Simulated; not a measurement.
A structure of (Hf,Ta)O(O,N) alloy cell HfTa3N3O5 (polar orthorhombic (Pca2_1) start) off equilibrium:

```xyz
24
Lattice="0.0117 4.9733 5.0476 0.0179 -4.9638 5.0381 5.2158 -4.9718 0.0106" Properties=species:S:1:pos:R:3 pbc="T T T"
Ta     0.1764    -3.5435     6.2835
Ta     0.1802     1.4420     6.3133
Ta     5.0491    -6.3470     3.7475
Hf     5.0730    -1.3316     3.7384
Hf     2.4466     1.3215     3.7345
Ta     2.4555    -3.5935     3.7316
Ta     2.7985    -1.3657     6.3362
Ta     2.7588    -6.4184     6.2706
O      1.9671    -4.7055     6.8813
O      1.9509     0.3075     6.9878
O      3.2436    -5.3030     4.3235
O      3.2965    -0.3914     4.5331
O      0.6421     0.2723     4.4352
O      0.6974    -4.5216     4.4043
O      4.5593    -5.2442     1.9095
O      4.5627    -5.2269     6.9296
N      3.8704    -2.5854     7.4850
N      3.7660    -2.6849     2.4980
N      1.3919     2.6417     5.0723
O      1.5161    -2.2806     4.9966
N      4.1323    -7.5478     5.0382
O      3.9827    -2.7569     5.0243
N      1.2395    -2.3082     7.4356
N      1.1894    -2.3458     2.5572
```

Level of theory: PBE (plane waves to 420 eV, PAW). Spin–orbit coupling is left out; the runs are not spin-polarised. Its k-point mesh 4×4×4, Fermi–Dirac width 0.01 eV.

**Question.** What forces act on the atoms (eV/Å, in the order given), and what is the pressure?

**Answer.** 
| atom | Fx | Fy | Fz |
|---|---|---|---|
| Ta1 | -0.100 | -0.206 | 0.119 |
| Ta2 | -0.025 | -0.264 | 0.142 |
| Ta3 | 0.093 | 0.103 | -0.154 |
| Hf4 | 0.294 | -0.228 | 0.092 |
| Hf5 | 0.245 | 0.524 | 0.026 |
| Ta6 | 0.419 | -0.213 | 0.047 |
| Ta7 | -0.067 | 0.218 | 0.171 |
| Ta8 | -0.223 | -0.019 | -0.144 |
| O9 | -0.126 | -0.098 | -0.153 |
| O10 | -0.119 | 0.008 | 0.002 |
| O11 | -0.029 | 0.146 | 0.018 |
| O12 | -0.066 | -0.012 | 0.246 |
| O13 | -0.109 | -0.065 | 0.131 |
| O14 | 0.013 | -0.071 | 0.219 |
| O15 | -0.095 | 0.014 | 0.057 |
| O16 | -0.144 | 0.145 | -0.150 |
| N17 | -0.027 | -0.136 | -0.191 |
| N18 | 0.188 | -0.316 | -0.202 |
| N19 | 0.054 | 0.122 | 0.031 |
| O20 | -0.033 | -0.057 | 0.068 |
| N21 | -0.037 | 0.087 | -0.053 |
| O22 | -0.200 | -0.113 | 0.130 |
| N23 | -0.078 | 0.147 | -0.312 |
| N24 | 0.175 | 0.284 | -0.143 |

Pressure: -0.32 GPa.
